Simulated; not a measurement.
Start from CdTe in the zinc blende structure (space group F-43m, No. 216; a = 6.489 Å). Axes: x, y, z lie along the cube axes.

Structures relaxed with plane-wave PAW DFT at the PBEsol level (unnamed code 420 eV), scalar-relativistic without spin-orbit coupling.

Base:

Simulated powder pattern, Cu Kα, λ = 1.54184 Å (kinematic, ideal powder, no thermal factors, no anomalous dispersion; the 10 strongest lines at most, above 2 %, up to 2θ = 90°):

```csv
2θ (°),I/Imax (%),hkl
23.75,100,(111)
39.27,79,(220)
46.41,49,(311)
56.75,13,(400)
62.38,20,(331)
71.19,26,(422)
76.25,14,(333)
84.46,8.4,(440)
89.32,15,(531)
```

One thing is altered: tensile biaxial strain of 1.67 % in the plane normal to [1 -1 1], as in epitaxy on a mismatched substrate; the out-of-plane cell vector and the atoms relax.

How do the reflections move or split?


Simulated powder pattern, Cu Kα, λ = 1.54184 Å (kinematic, ideal powder, no thermal factors, no anomalous dispersion; the 10 strongest lines at most, above 2 %, up to 2θ = 90°):

```json
[
 {"2θ (°)": "23.44", "d (Å)": "3.796", "I/Imax (%)": "100", "hkl": "(111)"},
 {"2θ (°)": "24.08", "d (Å)": "3.696", "I/Imax (%)": "34", "hkl": "(1 -1 1)"},
 {"2θ (°)": "38.60", "d (Å)": "2.332", "I/Imax (%)": "55", "hkl": "(220)"},
 {"2θ (°)": "39.42", "d (Å)": "2.286", "I/Imax (%)": "52", "hkl": "(202)"},
 {"2θ (°)": "45.65", "d (Å)": "1.987", "I/Imax (%)": "16", "hkl": "(131)"},
 {"2θ (°)": "46.01", "d (Å)": "1.972", "I/Imax (%)": "35", "hkl": "(311)"},
 {"2θ (°)": "46.73", "d (Å)": "1.944", "I/Imax (%)": "14", "hkl": "(3 -1 1)"},
 {"2θ (°)": "56.36", "d (Å)": "1.632", "I/Imax (%)": "18", "hkl": "(400)"},
 {"2θ (°)": "61.28", "d (Å)": "1.513", "I/Imax (%)": "13", "hkl": "(331)"},
 {"2θ (°)": "70.40", "d (Å)": "1.337", "I/Imax (%)": "18", "hkl": "(422)"}
]
```

The indices refer to the base's conventional cell; one index is shown for lines that coincide. The space group is now R3m (No. 160).

Whether these cells are dynamically stable was not tested.
